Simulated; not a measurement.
Consider this model of liquid or glassy (it is in mid-quench) Si60P6O135. The frame is taken from the quench, at a set temperature of 1350 K (mean kinetic temperature of the ramp that ends there 1531 K), run with the CHGNet potential and a short-range wall. O atoms were pushed apart under 1.9 Å during the dynamics, to hinder bonds among them. The volume is set by the preparation, not predicted. It is a model cell: composition and starting density were chosen by hand, and all elements were melted together. The stretch lasted under a few ps.

```
O45P2Si20
1.0
   14.40982     0.00000     0.00000
    0.00000    14.40982     0.00000
    0.00000     0.00000    14.40982
Si P O
60 6 135
Cartesian
  5.28363   6.87342   7.76581
  6.26281   4.32910   0.80003
  9.57943  13.28990   6.83482
  4.82634  12.86211   4.52534
 12.77763   2.12283   8.85281
  5.99997  13.61160  13.71820
  5.90582   5.26592   5.16459
  2.29674   1.05826   1.78834
  0.63396   9.25439   9.36615
  5.75348  12.24549   1.75226
  3.31610   3.20764  10.35074
  7.51272  10.06239   3.09650
 12.62125  12.80230   7.43441
  5.17521   1.19390   8.94832
 13.56514   5.57494   3.29780
 13.38679   4.71619  10.14174
  4.88313   2.51260   6.26843
  6.42044   9.52979   8.26865
  9.12644   2.09258   5.38013
  8.31250   8.94486   0.26498
 11.25003   0.43061   4.48712
  5.74081   8.89124  12.85992
  3.49928   5.50259   3.63305
  7.41322  10.29199  10.85274
  3.59928   5.26066   9.49222
 13.61052  10.15409   6.74022
  1.87071   9.25273   2.81143
 14.34854  11.07497   3.87043
  9.73674   6.31960  11.68874
  8.13116  14.24439   9.28973
 10.98626   3.88317  12.12429
  8.58832  10.31171   6.00247
  8.04993   4.28379   3.48850
 10.93986   5.88433   8.78425
  7.61556   6.39866  13.61859
  1.66043  13.53623  13.91026
  8.11871  12.84337  12.10834
  3.44268   5.76861   0.75530
 14.35414  14.13126   9.45517
  1.29007   6.62167  10.25302
 10.98842   1.05553  13.05621
  2.75360   0.54391   4.88300
 10.18732   1.72011  10.40338
  4.65081   1.64054   0.00993
  9.63123  13.54881   0.28416
 10.92421   8.13484   6.37784
 10.17339   9.39088  12.09574
 13.68143   8.14849   1.20375
 14.24494  14.00193   5.09842
  1.31105   6.96532   4.84935
  3.03769  13.94814   9.38511
  1.61145   3.82285   2.24333
 13.06042  10.72495  11.66277
  2.81731   7.76147  12.67986
  2.93990   1.13296  12.07022
  4.29382  11.57192  13.99794
 13.53889  13.81426  12.24516
  3.45243  10.59853   8.68232
 10.64426   3.57706   6.90188
  4.61198   9.79854   3.99646
 10.53084   5.55608   4.46781
  6.85936   0.60991   4.56094
  3.09493   8.80287   6.52246
 10.53615  13.29372   2.40507
 14.40471   8.52169  12.75614
 11.90552   9.88960   2.56137
 11.22290   2.72847  13.25253
  1.86297  13.98228   1.19603
 13.06936  13.09289   8.98541
 11.61677  10.02340  11.46968
  8.27159   6.19605  12.07689
  0.20182  13.14175  13.29066
  6.41235   7.88269   8.53744
  9.19685   2.72918   6.80698
  2.64165   5.94256   4.91721
  1.38568  13.66170   8.88342
  6.05789   9.27910   3.41459
  1.51243   7.85599   3.60002
  5.18176   5.64180   3.73603
  2.28005   2.52562  11.43348
  9.09254  11.77537   6.33914
  3.38700   6.44916   2.19535
  9.94921   3.16726  11.07652
 13.51249   3.46019   9.24201
 10.86533  13.14576   7.85627
 11.61679   1.42447   9.65236
 12.54984   8.67837   6.36590
  4.85964   5.12897   0.57943
  8.22058   0.68300   5.38044
 10.17231   4.55474   5.60406
  1.10176   2.27289   1.92998
  6.18814   7.39074  13.48543
  8.51516   7.22691   0.17656
 14.09591   1.19616   8.78203
  5.47224   2.07827   7.66912
  2.94181   6.94668  14.13310
 10.59728   0.38907   3.05792
  5.02016  13.11736   2.93129
  9.69263   9.07154   6.65997
  0.55827   7.65778   9.35799
 10.02089   0.58378  14.13279
 12.92367   0.54587   4.41677
  3.08931   0.80049   3.28231
  3.50200  12.29022   9.32413
  4.48951   2.15219   9.96078
 10.40185  13.90001   5.66951
 13.04601  12.45214  11.63999
  3.99488   4.63764  11.05162
 14.18939   0.44882  10.99516
  5.89674   6.42885   6.33414
  6.69682  12.46937   0.37342
  1.14607   0.61222   5.31140
  0.05747  12.70753   4.13753
  8.61367  13.04231  10.51151
  9.52885   9.40200  13.70765
  3.46547   9.45037   2.90998
  3.34580  13.40719   5.10700
  0.09143   4.30620   3.01842
 11.95343   5.09380   3.82709
 13.67948  10.01566  13.02121
 14.18158   7.69731  14.11361
 13.09207  10.87981   2.82473
  4.77548  11.20481   4.60172
  2.53590  12.08509  13.92101
 14.16926   6.34179   4.56833
  7.13031  10.51085   9.24555
 10.98140  12.21485   3.27423
  8.74491   3.01845   4.06694
 12.51683  11.28384   7.19043
  9.41537   5.39178   3.17457
  1.47921   8.80581  12.82757
  1.98355   6.77695  11.70297
  7.03177  11.56392  11.84314
 12.28708   0.08874  12.97770
  4.15840   8.92519   5.43067
  5.69928   2.83800   0.48967
 10.91412   7.11622   7.78169
  4.63417  10.22237  13.28983
  7.15871  13.99709  12.73992
  5.43995   0.31053   0.37326
  4.88926  10.08830   8.21099
 10.51197   5.36825  12.68117
  3.73347   7.64348   7.46565
 12.60500   4.23716  11.37215
  3.50813   1.71395   1.00096
  7.10957   9.77336   6.59299
 10.56706   4.50647   8.12791
 10.10341   0.75438  11.75718
 10.66277   1.92982   4.82962
 13.65382  13.65110   6.53606
  2.28001   9.81277   9.61104
  6.94710  11.59575   2.63505
 10.71633  10.55241   1.81678
  2.13326   4.78257   0.76128
 12.10110   2.74046   7.17174
  6.48426   0.26118   9.38063
  4.49073  11.65168   1.27619
  8.44670  10.08098   4.43314
 12.44508   9.18820   1.18819
  8.34308  13.83194   7.80673
  2.94129   3.92495   8.88698
  6.35492   9.15800  11.31812
  4.78610  12.89468  13.22360
  8.98034  13.04431   1.68422
  4.42932   1.48273  12.73665
 11.14899  13.43571   1.08821
  3.44550   1.85289   5.81731
 13.39212   6.68040   2.12272
  9.45365  12.68716  13.22677
  0.63376   8.93788   1.64203
  7.11878   0.29586   3.04926
  1.39268  10.92587   3.25150
  0.08186  10.35770   5.38921
 12.56118   5.75844   9.16186
  2.04053   0.54868  13.27589
  8.39841   9.56402   1.72059
  2.65234  10.26186   7.11776
  5.95784   1.78935   5.08485
  6.81140   4.18483   2.36635
  1.74602   7.97903   6.03657
 14.05533  10.09798  10.43688
  8.95701  10.19777  11.30281
  2.96285   4.13804   2.97143
  7.34441   4.87942  14.08224
  4.96672   4.07285   5.91939
  0.43358   5.32957  10.53592
 10.25147   7.83490  11.90307
  7.45594   4.97777   4.82909
 10.30443   5.85544  10.31218
 10.40730   6.91383   5.03954
  3.10108  14.24213  10.93257
  3.90460   0.31422   8.25962
  5.97905  13.68316   5.61418
  9.09849   1.10613   9.46617
 13.71068   7.97748  11.55477
  0.20971   9.95882   7.98508
  4.18840   8.24707  12.14940
  6.83505   9.66909  13.93759
  2.67821   6.55027   9.30275
 11.26201   9.14947   3.61028
  4.87400   5.70695   8.71540
```

Method: PBE, scalar-relativistic without spin-orbit coupling (plane waves to 420 eV, PAW). Sampling: the zone centre alone; Fermi-Dirac width 0.1 eV; no spin polarisation.

### Question
What static pressure (without the ions' kinetic part) does the frame have on this sampling and cutoff?

### Answer
0.37 GPa

### Question
Predict the force on each atom.

### Answer

```tsv
atom	Fx	Fy	Fz
Si1	0.53	2.69	-0.92
Si2	-1.10	-1.21	-0.82
Si3	0.47	-3.04	2.79
Si4	0.41	0.89	0.40
Si5	1.23	1.45	-4.11
Si6	3.61	0.83	4.91
Si7	-0.83	0.17	1.32
Si8	-0.63	-1.56	2.06
Si9	0.14	3.43	2.23
Si10	7.60	2.68	2.84
Si11	0.81	0.68	1.55
Si12	0.03	1.68	-2.55
Si13	-3.89	3.39	3.95
Si14	1.44	-2.95	-1.80
Si15	-1.87	1.00	-0.65
Si16	0.10	3.48	-1.47
Si17	-0.34	-2.16	-2.95
Si18	0.57	-1.03	-4.44
Si19	0.52	-0.92	-3.67
Si20	-1.55	0.94	-2.94
Si21	1.54	0.39	3.40
Si22	-0.96	0.44	0.75
Si23	1.97	2.31	-3.71
Si24	-0.58	0.91	2.51
Si25	-0.22	2.27	2.08
Si26	-2.31	-3.26	-0.36
Si27	-3.56	1.21	-1.16
Si28	-0.43	2.26	0.85
Si29	2.67	2.81	0.03
Si30	-1.02	-0.97	3.53
Si31	3.30	1.64	-0.25
Si32	-0.25	-2.53	1.42
Si33	0.05	2.54	-1.46
Si34	3.35	1.18	2.64
Si35	-3.57	1.65	-3.11
Si36	1.05	-3.63	3.20
Si37	1.06	-2.00	-0.84
Si38	-3.03	1.81	-1.29
Si39	-1.87	0.89	-0.45
Si40	2.60	-0.90	1.81
Si41	1.83	1.96	-1.64
Si42	0.50	0.77	0.15
Si43	0.60	-1.82	2.10
Si44	4.65	1.52	-2.12
Si45	1.11	-2.20	-2.87
Si46	2.68	-1.54	1.15
Si47	-1.07	1.66	1.90
Si48	1.28	-1.85	0.42
Si49	-1.19	1.93	-2.41
Si50	-0.79	-1.64	0.02
Si51	-2.60	-5.73	-2.39
Si52	-3.39	1.32	-3.98
Si53	1.31	0.19	-1.31
Si54	-1.11	-1.69	1.69
Si55	0.76	-1.17	-0.55
Si56	-4.34	0.00	0.67
Si57	1.16	0.91	-0.28
Si58	-3.16	3.31	1.83
Si59	1.91	-2.70	-0.78
Si60	1.15	-2.44	-0.62
P61	0.53	-2.63	-3.91
P62	-1.66	-3.28	-1.83
P63	-0.98	-1.90	1.06
P64	-2.76	-1.38	3.32
P65	-3.50	0.98	1.04
P66	-6.17	3.14	-5.88
O67	0.42	-1.02	-0.11
O68	-0.86	1.21	-1.10
O69	2.74	1.21	0.73
O70	-2.25	0.29	0.99
O71	-4.71	-0.04	1.35
O72	0.81	1.36	0.91
O73	-1.41	0.33	-1.12
O74	0.30	0.30	1.98
O75	-0.96	-0.16	0.08
O76	1.61	0.77	1.08
O77	-0.14	-0.44	0.32
O78	0.65	2.25	-1.61
O79	-1.72	-0.42	2.05
O80	0.72	-0.98	-0.75
O81	-0.14	0.79	0.37
O82	0.02	0.56	3.82
O83	0.12	1.15	-1.11
O84	0.91	-1.38	-1.10
O85	2.25	-0.34	-0.56
O86	-1.18	0.48	0.88
O87	-0.67	1.32	0.46
O88	1.96	-0.13	-0.10
O89	-0.26	1.15	0.11
O90	1.47	0.37	-0.50
O91	2.00	-0.42	0.10
O92	1.36	-2.64	-0.56
O93	0.93	2.06	1.98
O94	-0.67	-0.55	-1.93
O95	1.35	1.51	-0.83
O96	0.68	0.33	-0.66
O97	-1.35	-2.01	-3.00
O98	-0.24	1.58	1.68
O99	-1.57	2.34	-1.27
O100	-1.57	2.66	-1.80
O101	-3.19	0.68	3.49
O102	-0.05	-1.62	0.96
O103	-1.88	0.69	-0.07
O104	0.30	-2.59	-1.63
O105	-0.41	0.81	2.57
O106	2.23	2.48	-4.29
O107	-1.17	-4.66	-1.40
O108	-1.35	-1.17	-2.66
O109	-0.42	-3.56	1.78
O110	-0.05	-0.09	-0.29
O111	-1.13	1.99	-0.12
O112	-0.13	-1.19	-0.71
O113	-0.58	0.89	0.92
O114	-1.14	2.61	-1.15
O115	1.73	0.95	-1.80
O116	0.21	-0.20	-0.38
O117	0.58	0.79	0.03
O118	2.19	-0.57	-1.39
O119	-0.67	0.91	0.48
O120	1.22	-0.70	0.32
O121	-1.25	-0.21	-0.75
O122	2.44	0.17	1.93
O123	-0.12	3.05	1.53
O124	0.82	0.90	-0.46
O125	2.60	0.99	2.91
O126	1.93	0.73	1.62
O127	0.05	1.85	2.85
O128	-0.97	-2.26	0.14
O129	0.70	-3.21	-1.77
O130	0.78	-0.83	2.54
O131	2.44	1.41	0.11
O132	0.19	-0.20	-0.44
O133	0.79	1.68	-0.10
O134	0.48	1.21	0.47
O135	-0.01	0.16	-1.41
O136	0.14	-0.75	-1.15
O137	-0.89	1.32	-2.03
O138	-0.19	-0.21	0.09
O139	1.25	1.53	-1.48
O140	1.27	-0.88	-0.40
O141	-0.09	-0.21	0.43
O142	1.67	-3.52	1.69
O143	0.55	1.99	-1.01
O144	-4.61	-1.62	4.60
O145	-2.93	1.28	1.00
O146	-0.34	0.29	3.04
O147	-1.74	0.32	1.38
O148	0.32	0.64	-2.25
O149	0.51	-0.33	1.59
O150	-0.52	-0.67	0.73
O151	0.16	-0.20	-0.73
O152	0.88	-2.72	1.66
O153	1.86	-0.12	-0.47
O154	-1.99	-2.95	1.77
O155	-1.39	-0.52	1.16
O156	-0.20	0.77	0.25
O157	-6.17	-4.11	-4.81
O158	-0.33	-0.13	-1.62
O159	1.44	-2.17	0.48
O160	0.77	-1.25	-2.97
O161	-0.95	-1.89	0.41
O162	0.52	-0.25	-0.27
O163	-3.90	-1.73	-3.26
O164	0.59	1.41	1.08
O165	-1.14	0.55	0.80
O166	3.07	0.11	-4.74
O167	-0.25	-1.20	-0.62
O168	0.23	1.28	-1.22
O169	-2.04	0.47	0.19
O170	2.32	1.02	1.48
O171	-0.89	1.65	4.69
O172	1.88	-4.17	-1.19
O173	-1.16	0.33	-0.61
O174	-0.30	0.37	0.23
O175	0.38	1.08	-1.28
O176	-1.79	-0.37	3.33
O177	1.40	-2.50	-0.72
O178	0.40	0.67	-0.35
O179	2.30	0.40	0.04
O180	1.00	2.43	2.54
O181	0.45	1.03	-0.54
O182	1.67	-1.34	-1.01
O183	1.17	-1.83	2.97
O184	-0.76	-0.93	1.63
O185	0.77	0.86	-0.53
O186	-0.98	-1.68	-0.68
O187	0.41	-0.95	-0.96
O188	-1.21	0.34	0.65
O189	-0.55	-0.12	-4.06
O190	0.80	3.28	1.71
O191	0.02	2.76	2.43
O192	0.31	-0.07	1.74
O193	0.24	0.51	-4.04
O194	-1.49	0.85	-0.83
O195	0.93	-1.46	1.34
O196	-0.72	-0.54	-1.58
O197	1.47	0.22	-0.32
O198	2.65	-1.77	1.15
O199	-1.46	-1.14	1.13
O200	0.91	-3.18	4.29
O201	2.75	-0.84	-0.64
```
(forces in eV/Å)
